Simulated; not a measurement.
Related cells compared by their work function (top / bottom face where they differ).

Cell A: a slab of Rh (fcc, Fm-3m) cut along (111), 8 atoms, hexagonal cell of 2.71 Å (6.4 Å²), symmetry P-3m1 within 0.02 Å, 15.4 Å thick under 16 Å of vacuum, in-plane vectors held at the crystal's; planes from bottom to top: Rh × 8; all atoms within 0.5 Å of the crystal's sites, in a cell too small to show a reconstruction; spin state with PBE: run without spin, k-point mesh 20×20×1.
```
Rh
1.0
    2.70958     0.00000     0.00000
    1.35479     2.34656     0.00000
    0.00000     0.00000    31.48653
Rh
8
Direct
  0.66667   0.66667   0.25563
  0.00000   0.00000   0.32457
  0.33333   0.33333   0.39432
  0.66667   0.66667   0.46485
  0.00000   0.00000   0.53515
  0.33333   0.33333   0.60568
  0.66667   0.66667   0.67543
  0.00000   0.00000   0.74437
```

Cell B: a slab of Rh (fcc, Fm-3m) cut along (111), 9 atoms, hexagonal cell of 2.71 Å (6.4 Å²), symmetry P3m1 within 0.02 Å, 16.4 Å thick under 16 Å of vacuum, in-plane vectors held at the crystal's; planes from bottom to top: Rh × 8 | H; added, foreign or displaced atoms, above the top plane: H bound to 3 Rh at 1.84 Å; spin state with PBE: run without spin, k-point mesh 20×20×1.
```
Rh8H
1.0
    2.70958     0.00000     0.00000
    1.35479     2.34656     0.00000
    0.00000     0.00000    32.12820
Rh H
8 1
Direct
  0.66667   0.66667   0.24923
  0.00000   0.00000   0.31678
  0.33333   0.33333   0.38513
  0.66667   0.66667   0.45430
  0.00000   0.00000   0.52318
  0.33333   0.33333   0.59196
  0.66667   0.66667   0.66055
  0.00000   0.00000   0.73005
  0.33333   0.33333   0.75993
```

Computed with an electronic-structure code (plane waves, PAW), the program's default PAW set, cutoff 420 eV, 500 eV for r2SCAN. The structures are at rest with PBE, within the held lattices; other levels are single points on them. Neutral cells; Fermi-Dirac smearing of at most 0.10 eV in the solids, energies taken to zero width. The lattices are those relaxed with PBE, so at other levels the solids can be strained, which adds to the spread. Cells are local rest points, mostly with their start's symmetry. No correction for cell size. Spin-orbit coupling is left out. A dispersion term ran beside these levels; it doesn't touch the electrons. Vacuum level less Fermi level; the slabs are metallic.

### Question
Give the work function (top / bottom face where they differ) (eV) at the level PBE, cell by cell.

### Answer
```
cell          PBE
----  -----------
A            5.14
B     5.17 / 5.14
```

With PBE the top face's value differs by no more than 0.03 eV between the cells.

### Question
And at the other levels?

### Answer
```csv
cell,r2SCAN
A,5.14
B,5.28 / 5.13
```

With r2SCAN the top face's value of B exceeds that of A by 0.14 eV.

The program is a quantum-chemistry and plane-wave code.
